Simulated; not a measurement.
An input (DFT with PBEsol, PAW potentials and a 420 eV plane-wave cutoff, no spin-orbit coupling):

Input:
```yaml
crystal:
  lattice:
    - [-2.9486633547, 2.9486633547, 4.142798857]
    - [2.9486633547, -2.9486633547, 4.142798857]
    - [2.9486633547, 2.9486633547, -4.142798857]
  atoms:
    - { symbol: Ba, position: [0.75, 0.25, 0.5] }
    - { symbol: Ba, position: [0.25, 0.75, 0.5] }
    - { symbol: Zr, position: [0, 0, 0] }
    - { symbol: Zr, position: [0.5, 0.5, 0] }
    - { symbol: O, position: [0.75, 0.75, 0] }
    - { symbol: O, position: [0.25, 0.25, 0] }
    - { symbol: O, position: [0.2261136591, 0.7261136591, 0.9522273182] }
    - { symbol: O, position: [0.7738863409, 0.2738863409, 0.0477726818] }
    - { symbol: O, position: [0.7261136591, 0.7738863409, 0.5] }
    - { symbol: O, position: [0.2738863409, 0.2261136591, 0.5] }
basis: { ecutwfc: 420, ecutrho_ratio: 4, xc_grid: 2, fft_grid_basis: typed }
kpoints: { mp_grid: { grid: [8, 8, 8] } }
hamiltonian:
  xc: pbesol
  dispersion: none
  pseudopotentials: { kind: paw }
scf: { occupations: { method: fermi_dirac, width: 0.05 }, convergence: { dr2_threshold: 0.000000001 } }
relax: { f_tol: 0.005, max_steps: 50 }
output: { forces: true, stress: true }
checkpoint: { write: state.ck, write_every: 1000 }
```

Q: Which symmetry and how many k-points will the program report, and about how many plane waves at Γ?

A: Space group I4/mcm (ITA 140) with 16 operations, k-points 59 of 512, and 2741 plane waves at Γ.

Q: And the final pressure?

A: 2.01 GPa (compression positive).

The cells carry an imposed strain or load. Whether these cells are dynamically stable was not tested. The cell was made from BaZrO3 (space group I4/mcm, No. 140; a cell from a computed database, its experimental status unchecked) by this change: uniaxial strain ε_zz = −1.13 %.
